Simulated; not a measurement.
The reference is Rh in the fcc (Cu type) structure (space group Fm-3m, No. 225; a = 3.8000 Å).

The other end (x = 1) is Ir in the fcc (Cu type) structure (space group Fm-3m, No. 225): 14.20 Å³/atom, gap zero.

Computed with r2SCAN/PAW, no spin-orbit coupling.

Before the change:

| Item | Value |
|---|---|
| Volume per atom | 13.72 Å³ |

It is then changed as follows: a fraction x = 0.75 of the Rh sites is given to Ir, ordered in a cell of 4 atoms (starting symmetry Pmmm) and fully relaxed.

Starting cell:

```yaml
crystal:
  lattice:
    - [0.00000, -1.91671, -1.91671]
    - [-3.83341, 0.00000, 0.00000]
    - [0.00000, 3.83341, -3.83341]
  atoms:
    - { symbol: Ir, position: [0.00000, 0.00000, 0.00000] }
    - { symbol: Rh, position: [0.50000, 0.50000, 0.75000] }
    - { symbol: Ir, position: [0.00000, 0.00000, 0.50000] }
    - { symbol: Ir, position: [0.50000, 0.50000, 0.25000] }
```

### Question
Estimate the effect on the volume per atom and mixing energy.

### Answer
The volume per atom increases by 0.35 Å³, from 13.72 Å³ to 14.07 Å³; the mixing energy comes out as -0.02 eV/atom (to 0.01 eV only: unlike meshes or grids).

These are small ordered cells, not random alloys; other orderings at the same x differ. Whether these cells are dynamically stable was not tested. The final runs are not spin-polarised.
